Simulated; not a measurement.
Consider PbTe in the rock salt structure (space group Fm-3m, No. 225; a = 6.5697 Å). Axes: x, y, z lie along the cube axes.

The values are results of DFT with PBE, PAW potentials and a 420 eV plane-wave cutoff, no spin-orbit coupling, not measurements.

Now apply this change: tensor shear ε_yz = −1.85 % (engineering shear γ = -0.0370), atoms relaxed at fixed cell.

Question: Predict the stress tensor and what it implies for the stiffness.

Answer: Stress of the strained cell less that of the base (GPa, compression positive):
```
  -0.01    0.00    0.00
   0.00    0.01    0.52
   0.00    0.52    0.01
```

Then −Δσ/γ with γ = 2ε = -0.0370 gives secant stiffness values (nonlinear terms included at this strain): C44 ≈ 14 GPa.

Whether these cells are dynamically stable was not tested.
